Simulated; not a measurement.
Consider TiN in the rock salt structure (space group Fm-3m, No. 225; a = 4.205 Å; relaxed with 0.1 eV smearing). Axes: x, y, z lie along the cube axes.

Modification: a pure shear with ε_yz = ε_zy = 0.0263, atoms relaxed at fixed cell.

Levels (PAW): PBEsol (420 eV, no spin-orbit coupling); r2SCAN (500 eV, no SOC).

The geometry is relaxed with PBEsol.

```
Quantity          Result
---------------  -------
PBEsol pressure  0.2 GPa
```

**Question.** How does going to r2SCAN change the pressure?

**Answer.** The pressure rises by 6.3 GPa, from 0.2 GPa to 6.5 GPa.

Single points use the geometry relaxed with PBEsol. Their cutoffs differ, which shifts pressures a little. The cells carry an imposed strain or load. Stability against distortions was not tested. The base started in Pnma and relaxed to Fm-3m at this level. All final runs are without spin polarisation. An odd electron count without spin: TiN.
